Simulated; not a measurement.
Cells marked so need not be the phases stable at ambient conditions, and some may be hypothetical.

The gap is the functional's own, uncorrected, and κ follows it; spin-orbit coupling is left out. Mid-gap values are interpolated between the computed energies.

A. InGaN$_{2}$ (P3m1, not sure to be the ambient phase, 4 atoms a cell, 13.9 Å³ an atom, -5 GPa at this level), along the normal of (100)
B. NaLaTiO4 (P4/nmm, not sure to be the ambient phase, 14 atoms a cell, 13.5 Å³ an atom, -3 GPa at this level), along the normal of (100)
C. KSrCO3F (P-6m2, not sure to be the ambient phase, 7 atoms a cell, 16.7 Å³ an atom, -3 GPa at this level), along the normal of (111)
D. Ga3Os (P4_2/mnm, not sure to be the ambient phase, 16 atoms a cell, 17.9 Å³ an atom), along the normal of (100)
E. PbS (R3m, rock salt, the ambient phase, 2 atoms a cell, 26.1 Å³ an atom), along the normal of (100) in hexagonal axes, which is not the cubic cell's (100)

Order them by mid-gap decay constant of the slowest evanescent state (highest first) at the level r2SCAN.

C (0.51 1/Å), B (0.36 1/Å), D (0.17 1/Å), E (0.08 1/Å), A (0.05 1/Å)
